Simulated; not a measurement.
Time series of an NVE run of WSe2 (2H layers), cell W32Se64, begun in the crystal structure [in the run: it stayed crystalline; density 9.19 g/cm³, volume +2 % from the start crystal's; under uneven stress (diagonal components 1.3 GPa apart)]. The numbers are results of PBE + D3(BJ), large-core Se (plane waves, PAW), not measurements. Free energies are counted from the first row's. On the run's last frame a denser k-mesh moved the forces by 0.037 eV/Å rms, the static pressure by -0.37 GPa and the free energy by -19 meV/atom, which is about how far such values are converged.

```csv
t (fs),F − F0 (eV),E_kin (eV),P (GPa),gap at the supercell's Γ (eV)
0.0,0.000,13.188,-0.16,0.67
45.0,-0.604,13.791,1.00,0.71
90.0,-1.517,14.704,0.08,0.79
135.0,-0.334,13.522,-0.15,0.82
180.0,-0.440,13.624,1.20,0.65
225.0,-1.678,14.860,-0.41,0.80
270.0,-0.197,13.386,0.42,0.69
315.0,-0.881,14.065,0.53,0.76
360.0,-0.771,13.958,0.22,0.70
405.0,-1.088,14.275,0.18,0.80
450.0,-0.909,14.091,0.55,0.72
495.0,-0.177,13.365,0.18,0.70
540.0,-1.248,14.434,0.33,0.81
585.0,-1.343,14.526,0.57,0.77
630.0,1.019,12.175,-0.01,0.68
675.0,-1.340,14.529,0.28,0.86
720.0,-2.110,15.292,0.68,0.67
765.0,2.046,11.148,0.15,0.66
810.0,-1.516,14.703,0.01,0.85
855.0,-1.844,15.031,1.10,0.78
900.0,0.563,12.627,-0.10,0.75
945.0,-1.146,14.329,-0.21,0.69
990.0,-0.646,13.833,1.17,0.82
1035.0,-1.047,14.232,0.15,0.67
1080.0,-0.310,13.498,-0.41,0.82
1125.0,-0.258,13.451,1.45,0.70
1170.0,-0.761,13.952,0.13,0.84
1215.0,0.454,12.735,-0.13,0.71
1260.0,-1.418,14.602,0.52,0.82
1305.0,-0.736,13.924,0.85,0.76
1350.0,-0.221,13.409,-0.20,0.78
1395.0,-0.758,13.944,0.43,0.73
1440.0,-1.579,14.767,0.79,0.76
1485.0,-0.225,13.415,-0.23,0.83
1530.0,-0.258,13.444,0.54,0.65
1575.0,-1.197,14.382,0.86,0.79
1620.0,-1.120,14.306,-0.77,0.78
1665.0,-0.658,13.847,0.93,0.70
1710.0,-0.228,13.418,0.87,0.81
1755.0,-0.831,14.017,-0.61,0.77
1800.0,-0.253,13.441,0.79,0.71
1845.0,-0.660,13.847,1.11,0.75
1890.0,-1.443,14.627,-0.92,0.74
1935.0,0.453,12.738,0.83,0.77
1980.0,-1.800,14.984,1.32,0.81
2025.0,-0.607,13.794,-1.00,0.75
2070.0,0.159,13.032,0.62,0.70
2115.0,0.923,12.273,1.92,0.74
2160.0,-1.976,15.161,-1.21,0.71
2205.0,0.005,13.186,0.41,0.78
2250.0,-0.132,13.322,1.66,0.84
2295.0,-1.395,14.579,-0.88,0.85
2340.0,0.298,12.893,0.52,0.72
```

Problem. Estimate the mean temperature and pressure of the run and judge its energy conservation.

Solution. With 3N − 3 = 285 degrees of freedom, T = 2⟨E_kin⟩/((3N − 3)k_B) = 1127 ± 2 K over all steps; mean pressure 0.35 ± 0.02 GPa; F + E_kin drifts by 0.00 meV/atom per ps, negligible against the kinetic energy. The gap at the supercell's Γ point averages 0.75 eV.
